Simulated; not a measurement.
Start from GaAs in the zinc blende structure (space group F-43m, No. 216).

```yaml
crystal:
  lattice:
    - [0.00000, 2.83335, 2.83335]
    - [2.83335, 0.00000, 2.83335]
    - [2.83335, 2.83335, 0.00000]
  atoms:
    - { symbol: As, position: [0.75000, 0.75000, 0.75000] }
    - { symbol: Ga, position: [0.00000, 0.00000, 0.00000] }
```

The other end (x = 1) is AlAs in the zinc blende structure (space group F-43m, No. 216): 22.88 Å³/atom, gap 1.82 eV.

Method: r2SCAN/PAW, scalar-relativistic without spin-orbit coupling.

Before the change:

| Property | Result |
|---|---|
| Band gap | 0.96 eV |
| Gap character | direct at Γ |

Modification: a fraction x = 0.667 of the Ga sites is given to Al, ordered in a cell of 6 atoms (starting symmetry Imm2) and fully relaxed.

Starting cell:

```yaml
crystal:
  lattice:
    - [0.00000, -2.83710, -2.83710]
    - [-5.67420, 0.00000, 0.00000]
    - [2.83710, 5.67420, -2.83710]
  atoms:
    - { symbol: As, position: [0.50000, 0.25000, 0.00000] }
    - { symbol: As, position: [0.83333, 0.58333, 0.66667] }
    - { symbol: As, position: [0.16667, 0.91667, 0.33333] }
    - { symbol: Al, position: [0.00000, 0.00000, 0.00000] }
    - { symbol: Ga, position: [0.33333, 0.33333, 0.66667] }
    - { symbol: Al, position: [0.66667, 0.66667, 0.33333] }
```

Problem. Estimate the effect on the band gap and gap character.

Solution. The band gap grows by 0.84 eV, from 0.96 eV to 1.80 eV; the gap character (in this cell's own zone, which can be folded) goes from direct at Γ to indirect, Γ → X.

Each cell is one ordered arrangement of few atoms, which overstates ordering effects compared with a random alloy. Whether these cells are dynamically stable was not tested. Labels are those of the standard path for the cell's own space group.
